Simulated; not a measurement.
AlP (F-43m), PBEsol with spin-orbit coupling, rigid bands: N_c = 1.70e19 cm⁻³ at 300 K and an electron conductivity mass of 0.333 mₑ.

Problem. For 1e16 electrons per cm³ at 300 K, place the Fermi level, estimate the Seebeck coefficient of a parabolic band with constant τ, and give mobility and conductivity for τ = 5 fs.

Solution. The level lies k_BT ln(N_c/n) = 0.192 eV below the conduction-band minimum. S ≈ −(k_B/e)[ln(N_c/n) + 5/2] = -856 μV/K, against -853 μV/K from the full bands (mean over directions). μ = eτ/m = 26.4 cm²/(V·s) and σ = neμ = 0.0423 S/cm. τ is assumed, not computed.

Band transport and this doping are assumed; polarons and phonon drag are left out.
